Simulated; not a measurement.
Subject: the formation energy of CuI2 (CdI2 type, P-3m1) from the elements. Reaction: 2 I (Cmce) + Cu (fcc) → CuI2 (CdI2 type). Negative: the products are lower in energy. The value is per atom of the solid.

CuI2 (CdI2 type, P-3m1), 3 atoms in the cell; this is a structure built by hand that this text hasn't matched to a measured one; metallic (partly filled levels) with PBE; run without spin at every level, so a moment on the formally d9 Cu(II) wasn't tried and could lower the energy; k-point mesh 12×12×6 on the run's own vectors.
```xyz
3
Lattice="3.9365 0.0000 0.0000 -1.9683 3.4091 0.0000 0.0000 0.0000 6.1518" Properties=species:S:1:pos:R:3 pbc="T T T"
Cu     0.0000     0.0000     0.0000
I      0.0000     2.2728     1.5617
I      1.9683     1.1364     4.5901
```

I (Cmce), 4 atoms in the cell, k-point mesh 10×10×4 on the run's own vectors. Conventional cell: a = 7.349 Å, b = 4.487 Å, c = 9.651 Å, α = β = γ = 90.00°.

Cu (fcc, Fm-3m), 1 atom in the cell; spin state with PBE: run without spin, k-point mesh 28×28×28 on the run's own vectors. Conventional cell: a = b = c = 3.5623 Å, α = β = γ = 90.00°.

All numbers come from an electronic-structure code, plane waves with PAW, its PAW set soft_1, cutoff 420 eV, 500 eV for r2SCAN. The structures are at rest with PBE+D3(BJ); other levels are single points on them. Neutral cells; Fermi-Dirac smearing of at most 0.10 eV in the solids, energies taken to zero width. The lattices are those relaxed with PBE+D3(BJ), so at other levels the solids can be strained, which adds to the spread. A dispersion term (D3(BJ), or D4 for r2SCAN) was computed beside these levels and is taken off wherever the name lacks it. Space groups of crystals are read within 0.01 Å. Nuclei at rest; no vibrational terms. Spin-orbit coupling is left out. The d electrons get no Hubbard U.

Task: What value does PBE+D3(BJ) give?

Result: 0.00 eV/atom, for 2 I (Cmce) + Cu (fcc) → CuI2 (CdI2 type).

Task: How does the value move with the functional?

Result: 
```tsv
Level	value (eV/atom)	less PBE+D3(BJ)
PBE	-0.03	-0.03
r2SCAN+D4	-0.06	-0.06
```

The levels shown span 0.06 eV/atom, from r2SCAN+D4 (-0.06) to PBE+D3(BJ) (0.00).
